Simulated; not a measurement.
Structure of amorphous In₁₂Sn₆Zn₆O₃₆ (periodic cell):

```
In2SnZnO6
1.0
    9.31976     0.00000     0.00000
    0.00000     9.31976     0.00000
    0.00000     0.00000     9.31976
In Sn Zn O
12 6 6 36
Direct
  0.38891   0.10432   0.87478
  0.08823   0.30917   0.01567
  0.99430   0.43904   0.69270
  0.23963   0.67633   0.13777
  0.78970   0.22602   0.18792
  0.02345   0.96400   0.18521
  0.48013   0.45295   0.19937
  0.16866   0.32256   0.33767
  0.68083   0.39917   0.86633
  0.12986   0.05512   0.60704
  0.87957   0.77412   0.59322
  0.81771   0.17370   0.52133
  0.86666   0.67969   0.99079
  0.53118   0.79388   0.96037
  0.76700   0.05931   0.85422
  0.35872   0.03483   0.25947
  0.50577   0.93869   0.55693
  0.19012   0.76084   0.74883
  0.85866   0.50624   0.33453
  0.52277   0.30917   0.48928
  0.33371   0.46290   0.83643
  0.56077   0.60483   0.60258
  0.64710   0.77415   0.28729
  0.28699   0.62564   0.47733
  0.19551   0.54500   0.68398
  0.80688   0.66874   0.21062
  0.51113   0.43943   0.71903
  0.59779   0.13640   0.58202
  0.66661   0.39258   0.09584
  0.17253   0.14290   0.17635
  0.74170   0.88329   0.99303
  0.09420   0.83383   0.55419
  0.72596   0.32855   0.38490
  0.18139   0.54864   0.32858
  0.86647   0.05000   0.32080
  0.54366   0.94713   0.33687
  0.97110   0.72674   0.79596
  0.28551   0.45580   0.06010
  0.87332   0.99944   0.67191
  0.66436   0.77401   0.52404
  0.88097   0.55505   0.53713
  0.23207   0.26656   0.83996
  0.54370   0.93475   0.78192
  0.48804   0.68649   0.15405
  0.93853   0.46961   0.92491
  0.21372   0.97367   0.79695
  0.33113   0.70168   0.90897
  0.38238   0.75470   0.60648
  0.67430   0.63313   0.88510
  0.91313   0.12935   0.01096
  0.97734   0.36297   0.21648
  0.22123   0.86583   0.26742
  0.04634   0.77660   0.06372
  0.60211   0.18560   0.91361
  0.82994   0.27859   0.73481
  0.42612   0.97565   0.05508
  0.32369   0.05441   0.49171
  0.47600   0.50854   0.42545
  0.05513   0.25377   0.52960
  0.39885   0.25676   0.30374
```

Methods: PBE, scalar-relativistic without spin-orbit coupling; r2SCAN, scalar-relativistic without spin-orbit coupling; HSE06, scalar-relativistic without spin-orbit coupling. Neutral PBE cell, which sets pressure and energy (the geometry was relaxed at the zone centre alone): sampling: a 2×2×2 Γ-centred mesh; Fermi-Dirac width 0.02 eV; no spin polarisation. Exact exchange is cut at the faces of this 9 Å cell, which leaves hybrid gaps a finite-size error.

It comes from a melt-quench run on a machine-learned potential (CHGNet), relaxed afterwards by DFT. O atoms were pushed apart under 1.9 Å during the dynamics, to hinder bonds among them. The hot cell started wider than the set density and was brought back towards it in steps. It is the lowest in DFT energy of 2 quenches. It is a model cell: composition and starting density were chosen by hand, and all elements were melted together. No dispersion term was used. Its density started from a set value of 6.31 and ended at 6.27 g/cm³. The simulated quench (nominally 150 K/ps over its main leg) is rapid and tends to freeze in more defects than a deposited or slowly cooled glass has. Values belong to this one cell and scatter from quench to quench. The volume was free in the relaxation, at fixed shape.

Question: Give the pressure and the spacing of the highest filled and lowest empty levels.

Answer: 
| Item | Value |
|---|---|
| Pressure on a 2×2×2 Γ-centred mesh | -0.02 GPa |
| Largest force and stress component on that mesh (the relaxation ran on the zone centre alone) | 0.18 eV/Å and 2.4 GPa |
| Gap on a 2×2×2 Γ-centred mesh (PBE) | 0.40 eV |
| Gap at the zone centre (PBE) | 0.51 eV |
| Gap at the zone centre (r2SCAN) | 0.79 eV |
| Gap at the zone centre (HSE06) | 1.77 eV |
| Distance between the nearest levels spread over more than a fifth of the atoms or a third of the atoms of their main element (six at least) (PBE, zone centre) | 0.51 eV |

Question: At PBE and the zone centre, how localised are the states just below and above the Fermi level (participation number: the atoms over which a state spreads)?

Answer: The highest filled state is spread over 14.0 atoms' worth, largest on O58, with weights by element (charge in smoothed Voronoi cells) O 0.79, Zn 0.16, In 0.03. The lowest empty state is spread over 54.8 atoms' worth, largest on O32, with weights by element (charge in smoothed Voronoi cells) O 0.60, In 0.21, Sn 0.10.

Bonds are counted up to In-In 3.12 Å, In-Sn 3.09 Å, In-Zn 2.90 Å, In-O 2.68 Å, Sn-Sn 3.06 Å, Sn-Zn 2.87 Å, Sn-O 2.64 Å, Zn-Zn 2.68 Å, Zn-O 2.58 Å, O-O 1.58 Å. Two cations that share two anions don't count as bonded, nor two that share one unless they lie closer than In-In 3.04 Å, In-Sn 3.01 Å, In-Zn 2.82 Å, Sn-Sn 2.97 Å, Sn-Zn 2.79 Å, Zn-Zn 2.61 Å.
